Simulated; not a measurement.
Starting structure for Br on the (100) surface of germanium (p(2x2) alternately buckled dimers; a constructed slab, bottom: dihydride, held), one in a cell of 66 Å², started at the site 'bridge Ge-Ge (span 4.1 Å)'.

```xyz
41
Lattice="8.1459 0.0000 0.0000 0.0000 8.1459 0.0000 0.0000 0.0000 30.5000" Properties=species:S:1:pos:R:3 pbc="T T T"
Ge     2.0365     0.0000    10.6178
Ge     6.1094     0.0000    10.6178
Ge     2.0365     4.0729    10.6178
Ge     6.1094     4.0729    10.6178
Ge     2.0365     2.0365    12.0578
Ge     6.1094     2.0365    12.0578
Ge     2.0365     6.1094    12.0578
Ge     6.1094     6.1094    12.0578
Ge    -0.0164     2.0385    13.4840
Ge     4.0894     2.0344    13.4840
Ge    -0.0164     6.1074    13.4840
Ge     4.0894     6.1115    13.4840
Ge    -0.0696     0.0000    14.9154
Ge     4.0857     0.0000    14.9220
Ge    -0.0127     4.0729    14.9220
Ge     4.1425     4.0729    14.9154
Ge     1.9986     0.0000    16.2559
Ge     6.0767     0.0000    16.4488
Ge     2.0744     4.0729    16.2559
Ge     6.1421     4.0729    16.4488
Ge     2.0365     2.0365    17.6672
Ge     6.1094     2.0365    17.9256
Ge     2.0365     6.1094    17.6672
Ge     6.1094     6.1094    17.9256
Ge     0.0882     1.9041    19.2789
Ge     3.9847     2.1688    19.2789
Ge     0.0882     6.2417    19.2789
Ge     3.9847     5.9771    19.2789
Ge     0.6398     0.0000    20.9146
Ge     3.0562     0.0000    20.0425
Ge     1.0167     4.0729    20.0425
Ge     3.4331     4.0729    20.9146
H      3.2426     0.0000     9.6127
H      0.8304     0.0000     9.6127
H      7.3155     0.0000     9.6127
H      4.9033     0.0000     9.6127
H      3.2426     4.0729     9.6127
H      0.8304     4.0729     9.6127
H      7.3155     4.0729     9.6127
H      4.9033     4.0729     9.6127
Br     0.8283     2.0365    22.2946
```

These are PBE (plane waves to 420 eV, PAW) values and carry that method's errors.

Set-up: 41 atoms, 11.3 Å thick at the start with caps and adatoms under the adsorbate (thin: gaps and levels are the slab's own); mesh 3x3x1; 0.01 eV smearing; dipole correction on; 24 atoms held, the rest relaxed; no symmetry held; spin-polarised, no spin-orbit, no U, no dispersion correction. Held atoms (counted from 1): 1, 2, 3, 4, 5, 6, 7, 8, 9, 10, 11, 12, 13, 14, 15, 16, 33, 34, 35, 36, 37, 38, 39, 40.

### Question
Which atoms move most when this structure relaxes, how far, and what energy is gained?

### Answer
the energy falls by 1.21 eV. The run ends with a moment of 0.9 μB a cell, a value that depends on the mesh. At the end it is bonded to Ge. In PBE this state lies 0.03 eV over the lowest of the starts that converged ('hollow Ge-Ge-Ge-Ge over Ge at depth 3.2 Å'). Moves over a fifth of the largest (Å, atoms counted from 1):

| atom | Δx | Δy | Δz |
|---|---|---|---|
| Br41 | -1.10 | 2.06 | 0.29 |

Path of the relaxation:

```tsv
step	E − E_final (eV)	largest force component (eV/Å)
1	1.206	1.306
3	0.787	0.305
5	0.576	0.541
7	0.353	0.280
10	0.118	0.178
12	0.036	0.113
14	0.003	0.100
17	0.000	0.007
```
